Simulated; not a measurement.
**A computed series for KF: pressure series**

Consider KF in the rock salt structure (space group Fm-3m, No. 225; a = 5.318 Å).

Cell and atoms are relaxed at each pressure.

Level of theory: r2SCAN, PAW, 500 eV (no spin-orbit coupling).

```csv
change,width of the top valence band,band gap,electron mass
base,0.35 eV,6.91 eV,0.54 mₑ (at Γ)
pressure −2 GPa,0.30 eV,6.56 eV,0.55 mₑ (at Γ)
pressure −1 GPa,0.32 eV,6.74 eV,0.55 mₑ (at Γ)
pressure 0.9 GPa,0.37 eV,7.04 eV,0.54 mₑ (at Γ)
pressure 2.1 GPa,0.40 eV,7.20 eV,0.54 mₑ (at Γ)
pressure 4.5 GPa,0.45 eV,7.49 eV,0.53 mₑ (at Γ)
pressure 9 GPa,0.54 eV,7.91 eV,0.52 mₑ (at Γ)
pressure 15 GPa,0.69 eV,8.34 eV,0.52 mₑ (at Γ)
pressure 22.5 GPa,0.92 eV,8.65 eV,"1.2 mₑ along k, 0.55 mₑ across (at X)"
pressure 30 GPa,1.13 eV,8.50 eV,"1.2 mₑ along k, 0.53 mₑ across (at X)"
```

Load acts through the strain it causes; cell and atoms are relaxed under it. Effective masses come from finite differences of ±0.01 Å⁻¹. Along k means along the line from Γ to the band edge. Stability against distortions was not tested. Competing high-pressure phases were not computed.
